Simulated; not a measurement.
A set of cells, compared by their number of F neighbours of Y.

Cell A: a supercell of 96 sites of BaF2 (fluorite, Fm-3m) with Y on a Ba site; F off the lattice sites (5 Ba at 2.74–2.96 Å and 8 F at 2.76–2.89 Å); the closest two of these centres are 3.4 Å apart; spin state with PBE: run without spin, k-point mesh 2×2×2.
```xyz
97
Lattice="12.4925 0.0000 0.0000 0.0000 12.4925 0.0000 0.0000 0.0000 12.4925" Properties=species:S:1:pos:R:3 pbc="T T T"
Y     -0.0128     0.0000     0.0000
F      1.5537     4.6689     4.6689
F      1.5673     1.5524     4.6249
Ba    -0.0064     3.1067     3.1067
F      1.2378     1.4047     1.4047
F      1.5673     4.6249     1.5524
Ba     3.1144     0.0000     2.9474
F      4.6681     4.6755     1.5533
F      4.7484     1.6788     1.6788
Ba     3.1144     2.9474     0.0000
F      4.6681     1.5533     4.6755
F      4.6837     4.6927     4.6927
Ba     0.0352     0.0000     6.2463
F      1.5673     4.6249    10.9402
F      1.2378     1.4047    11.0878
Ba    -0.0064     3.1067     9.3858
F      1.5673     1.5524     7.8677
F      1.5537     4.6689     7.8236
Ba     3.1144     0.0000     9.5451
F      4.6837     4.6927     7.7998
F      4.6681     1.5533     7.8170
Ba     3.1298     3.0964     6.2463
F      4.7484     1.6788    10.8137
F      4.6681     4.6755    10.9393
Ba     0.0352     6.2463     0.0000
F      1.5673    10.9402     4.6249
F      1.5537     7.8236     4.6689
Ba    -0.0064     9.3858     3.1067
F      1.5673     7.8677     1.5524
F      1.2378    11.0878     1.4047
Ba     3.1298     6.2463     3.0964
F      4.7484    10.8137     1.6788
F      4.6681     7.8170     1.5533
Ba     3.1144     9.5451     0.0000
F      4.6837     7.7998     4.6927
F      4.6681    10.9393     4.6755
Ba     0.0197     6.2463     6.2463
F      1.2378    11.0878    11.0878
F      1.5673     7.8677    10.9402
Ba    -0.0064     9.3858     9.3858
F      1.5537     7.8236     7.8236
F      1.5673    10.9402     7.8677
Ba     3.1298     6.2463     9.3962
F      4.6681    10.9393     7.8170
F      4.6837     7.7998     7.7998
Ba     3.1298     9.3962     6.2463
F      4.6681     7.8170    10.9393
F      4.7484    10.8137    10.8137
Ba     6.0804     0.0000     0.0000
F      7.8405     4.7003     4.7003
F      7.8300     1.5595     4.6841
Ba     6.2690     3.1528     3.1528
F      7.8308     1.5653     1.5653
F      7.8300     4.6841     1.5595
Ba     9.3609     0.0000     3.0889
F     10.9399     4.6527     1.5549
F     11.0546     1.3683     1.3683
Ba     9.3609     3.0889     0.0000
F     10.9399     1.5549     4.6527
F     10.9466     4.6743     4.6743
Ba     6.2120     0.0000     6.2463
F      7.8300     4.6841    10.9331
F      7.8308     1.5653    10.9273
Ba     6.2690     3.1528     9.3397
F      7.8300     1.5595     7.8084
F      7.8405     4.7003     7.7922
Ba     9.3609     0.0000     9.4036
F     10.9466     4.6743     7.8182
F     10.9399     1.5549     7.8398
Ba     9.3822     3.1165     6.2463
F     11.0546     1.3683    11.1242
F     10.9399     4.6527    10.9376
Ba     6.2120     6.2463     0.0000
F      7.8300    10.9331     4.6841
F      7.8405     7.7922     4.7003
Ba     6.2690     9.3397     3.1528
F      7.8300     7.8084     1.5595
F      7.8308    10.9273     1.5653
Ba     9.3822     6.2463     3.1165
F     11.0546    11.1242     1.3683
F     10.9399     7.8398     1.5549
Ba     9.3609     9.4036     0.0000
F     10.9466     7.8182     4.6743
F     10.9399    10.9376     4.6527
Ba     6.2477     6.2463     6.2463
F      7.8308    10.9273    10.9273
F      7.8300     7.8084    10.9331
Ba     6.2690     9.3397     9.3397
F      7.8405     7.7922     7.7922
F      7.8300    10.9331     7.8084
Ba     9.3822     6.2463     9.3761
F     10.9399    10.9376     7.8398
F     10.9466     7.8182     7.8182
Ba     9.3822     9.3761     6.2463
F     10.9399     7.8398    10.9376
F     11.0546    11.1242    11.1242
F      3.3386     0.0000     0.0000
```

Cell B: a supercell of 96 sites of BaF2 (fluorite, Fm-3m) with Y on a Ba site; F off the lattice sites (3 Ba at 2.73 Å and 8 F at 2.79–3.18 Å); the closest two of these centres are 5.1 Å apart; spin state with PBE: run without spin, k-point mesh 2×2×2.
```xyz
97
Lattice="12.4925 0.0000 0.0000 0.0000 12.4925 0.0000 0.0000 0.0000 12.4925" Properties=species:S:1:pos:R:3 pbc="T T T"
Y     -0.0239    -0.0239    -0.0239
F      1.5196     4.7584     4.7584
F      1.4761     1.4761     4.8282
Ba     0.1821     3.1092     3.1092
F      1.2778     1.2778     1.2778
F      1.4761     4.8282     1.4761
Ba     3.1092     0.1821     3.1092
F      4.7584     4.7584     1.5196
F      4.8282     1.4761     1.4761
Ba     3.1092     3.1092     0.1821
F      4.7584     1.5196     4.7584
F      4.7276     4.7276     4.7276
Ba    -0.0202    -0.0202     6.2747
F      1.5633     4.6375    10.9484
F      1.3466     1.3466    11.0911
Ba     0.0264     3.1058     9.3985
F      1.5611     1.5611     7.8731
F      1.5571     4.6702     7.8371
Ba     3.1058     0.0264     9.3985
F      4.6809     4.6809     7.8164
F      4.6702     1.5571     7.8371
Ba     3.1218     3.1218     6.1716
F      4.6375     1.5633    10.9484
F      4.6795     4.6795    10.9576
Ba    -0.0202     6.2747    -0.0202
F      1.5633    10.9484     4.6375
F      1.5571     7.8371     4.6702
Ba     0.0264     9.3985     3.1058
F      1.5611     7.8731     1.5611
F      1.3466    11.0911     1.3466
Ba     3.1218     6.1716     3.1218
F      4.6375    10.9484     1.5633
F      4.6702     7.8371     1.5571
Ba     3.1058     9.3985     0.0264
F      4.6809     7.8164     4.6809
F      4.6795    10.9576     4.6795
Ba    -0.0052     6.2623     6.2623
F      1.3523    11.1044    11.1044
F      1.5590     7.8519    10.9295
Ba     0.0052     9.3832     9.3832
F      1.5566     7.8288     7.8288
F      1.5590    10.9295     7.8519
Ba     3.1268     6.2219     9.3838
F      4.6728    10.9387     7.8289
F      4.6812     7.8105     7.8105
Ba     3.1268     9.3838     6.2219
F      4.6728     7.8289    10.9387
F      4.6522    10.9284    10.9284
Ba     6.2747    -0.0202    -0.0202
F      7.8164     4.6809     4.6809
F      7.8371     1.5571     4.6702
Ba     6.1716     3.1218     3.1218
F      7.8731     1.5611     1.5611
F      7.8371     4.6702     1.5571
Ba     9.3985     0.0264     3.1058
F     10.9484     4.6375     1.5633
F     11.0911     1.3466     1.3466
Ba     9.3985     3.1058     0.0264
F     10.9484     1.5633     4.6375
F     10.9576     4.6795     4.6795
Ba     6.2623    -0.0052     6.2623
F      7.8289     4.6728    10.9387
F      7.8519     1.5590    10.9295
Ba     6.2219     3.1268     9.3838
F      7.8288     1.5566     7.8288
F      7.8105     4.6812     7.8105
Ba     9.3832     0.0052     9.3832
F     10.9387     4.6728     7.8289
F     10.9295     1.5590     7.8519
Ba     9.3838     3.1268     6.2219
F     11.1044     1.3523    11.1044
F     10.9284     4.6522    10.9284
Ba     6.2623     6.2623    -0.0052
F      7.8289    10.9387     4.6728
F      7.8105     7.8105     4.6812
Ba     6.2219     9.3838     3.1268
F      7.8288     7.8288     1.5566
F      7.8519    10.9295     1.5590
Ba     9.3838     6.2219     3.1268
F     11.1044    11.1044     1.3523
F     10.9295     7.8519     1.5590
Ba     9.3832     9.3832     0.0052
F     10.9387     7.8289     4.6728
F     10.9284    10.9284     4.6522
Ba     6.2503     6.2503     6.2503
F      7.8589    10.9137    10.9137
F      7.8275     7.8275    10.9265
Ba     6.2350     9.3623     9.3623
F      7.8107     7.8107     7.8107
F      7.8275    10.9265     7.8275
Ba     9.3623     6.2350     9.3623
F     10.9137    10.9137     7.8589
F     10.9265     7.8275     7.8275
Ba     9.3623     9.3623     6.2350
F     10.9137     7.8589    10.9137
F     11.0960    11.0960    11.0960
F      2.8940     2.8940     2.8940
```

Computed with an electronic-structure code (plane waves, PAW), the program's default PAW set. Each column's cells are at rest at that level; cells on a host keep its relaxed lattice. Cells are local rest points, mostly with their start's symmetry. Larger cells are relaxed from a start prepared with the learned potential CHGNet, on a coarser mesh till forces fall under 0.03 eV/Å, which some starts already meet. The meshes named are those of the closing points. Atoms count as bonded under 1.18 times the sum of their covalent radii (1.35 for H and a metal); two metal atoms count in their first shell alone, and not where both have two or more other neighbours (but for close pairs of Ga, In, Hg or Tl). Mixed cases give the mean and the count of atoms with each number.

Values:

| cell | PBE |
|---|---|
| A | 8 |
| B | 8 |

With PBE the value differs by no more than 0 between the cells.

The program is an electronic-structure code.
